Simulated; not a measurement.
**Amorphous Ta₁₈Si₇N₂₅**

A CHGNet melt-quench gave the starting glass, which DFT then relaxed. N atoms were pushed apart under 1.9 Å during the dynamics, to hinder bonds among them. The hot cell started wider than the set density and was brought back towards it in steps. It is the lowest in DFT energy of 2 quenches. It is a model cell: composition and starting density were chosen by hand, and all elements were melted together. No dispersion term was used.

These are PBE, scalar-relativistic without spin-orbit coupling (plane waves to 420 eV, PAW) values and carry that method's errors. Geometry, pressure, stress and energy are those of the PBE run. Its sampling: a 2×2×2 Γ-centred mesh; Fermi-Dirac width 0.1 eV; no spin polarisation, though the count of electrons is odd. The usual formal charges leave 43 electrons over, so the level spacing at the Fermi energy parts defect or band states and needn't be the band gap.

The number of atoms in the cell is 50 and the density (volume relaxed, without dispersion) is 10.65 g/cm³. The volume per atom is 11.86 Å³ and the pressure on a 2×2×2 Γ-centred mesh comes out as 0.13 GPa. The largest force and stress component on that mesh (the relaxation ran on one k-point at (1/4, 1/4, 1/4)) is 0.36 eV/Å and 0.5 GPa, the energy relative to epsilon TaN + beta Si3N4 + silicon (lowest mix at this level among the phases computed, not always the ambient ones) is 472 meV/atom and the level spacing at the Fermi energy on a 2×2×2 Γ-centred mesh (PBE) is within the smearing (under twice its width).

Neighbours within Ta-Ta 3.12 Å, Ta-Si 2.78 Å, Ta-N 2.60 Å, Si-Si 2.60 Å, Si-N 2.08 Å, N-N 1.70 Å count as bonded. Two cations that share two anions don't count as bonded, nor two that share one unless they lie closer than Ta-Ta 3.04 Å, Ta-Si 2.71 Å, Si-Si 2.38 Å.

The mean coordination of Ta by anions is 4.89 (1 with 3, 5 with 4, 7 with 5, 5 with 6); 27 close contacts or bonds to cations besides, the mean coordination of Si by anions is 2.86 (1 with 0, 1 with 1, 2 with 3, 2 with 4, 1 with 5); 11 close contacts or bonds to cations besides and the mean coordination of N comes out as 4.32 (2 with 3, 14 with 4, 8 with 5, 1 with 6). The mean Ta-N bond is 2.181 Å (spread 0.102 Å, 88 counted) and the mean Ta-Ta close contact is 2.932 Å (spread 0.110 Å, 10 counted).

Its density started from a set value of 12.14 g/cm³. Cooling (nominally 450 K/ps over its main leg) ran many orders faster than in experiment, which tends to leave more defects and strain. Values belong to this one cell and scatter from quench to quench. Volume and shape were free in the relaxation. On a 2×2×2 Γ-centred mesh force components of up to 0.36 eV/Å stay, since the relaxation ran on one k-point at (1/4, 1/4, 1/4).
